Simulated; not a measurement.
**Pressure series in TiC**

Take TiC in the rock salt structure (space group Fm-3m, No. 225) as the base.

```
TiC
1.0
    0.00000     2.16425     2.16425
    2.16425     0.00000     2.16425
    2.16425     2.16425     0.00000
C Ti
1 1
Direct
  0.00000   0.00000   0.00000
  0.50000   0.50000   0.50000
```

Cell and atoms are relaxed at each pressure.

The values are results of r2SCAN, no spin-orbit coupling, earlier PAW set, not measurements.

```tsv
change	shortest interatomic distance	density
base	4.090 bohr	4.90 g/cm³
pressure −2 GPa	4.100 bohr	4.87 g/cm³
pressure −1 GPa	?	4.89 g/cm³
pressure 1.8 GPa	4.081 bohr	4.94 g/cm³
pressure 4.2 GPa	4.069 bohr	4.98 g/cm³
pressure 9 GPa	4.046 bohr	5.06 g/cm³
pressure 18 GPa	4.008 bohr	5.21 g/cm³
pressure 30 GPa	3.963 bohr	5.39 g/cm³
pressure 45 GPa	3.913 bohr	5.60 g/cm³
pressure 60 GPa	?	5.79 g/cm³
```

Fill in the withheld entries from the trend.


- pressure −1 GPa, shortest interatomic distance: 4.095 bohr
- pressure 60 GPa, shortest interatomic distance: 3.871 bohr

Load acts through the strain it causes; cell and atoms are relaxed under it. Whether these cells are dynamically stable was not tested. No other phases were tried under pressure. All final runs are without spin polarisation.
